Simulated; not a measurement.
System: antifluorite Li2Se. Method: PBE (plane waves, PAW).

Run with plane-wave cutoff 520 eV, 10×10×10 k mesh, Fermi–Dirac smearing 0.01 eV, scalar-relativistic PAW data made under PBE.

Cell (relaxed at this level):

```cif
data_Li8Se4
_chemical_formula_sum 'Li8 Se4'
_space_group_name_H-M_alt 'Fm-3m'
_space_group_IT_number 225
_space_group_name_Hall '-F 4 2 3'
_cell_length_a 6.00636
_cell_length_b 6.00636
_cell_length_c 6.00636
_cell_angle_alpha 90.000
_cell_angle_beta 90.000
_cell_angle_gamma 90.000
loop_
_atom_site_label
_atom_site_type_symbol
_atom_site_symmetry_multiplicity
_atom_site_Wyckoff_symbol
_atom_site_fract_x
_atom_site_fract_y
_atom_site_fract_z
_atom_site_occupancy
Li1 Li 8 c 0.25000 0.25000 0.25000 1
Se1 Se 4 a 0.00000 0.00000 0.00000 1
```
(The calculation used a cell of 3 atoms; values per cell refer to that cell.)

Problem. What does this level give for the bulk modulus, band gap, smallest direct gap on the k points sampled and pressure derivative B′ of the bulk modulus?

Solution. 
- bulk modulus: 33.7 GPa
- band gap: 2.98 eV (indirect)
- smallest direct gap on the k points sampled: 3.38 eV
- pressure derivative B′ of the bulk modulus: 3.9

Spin–orbit coupling is not included.

The result took about 30 core-seconds (a rough figure).
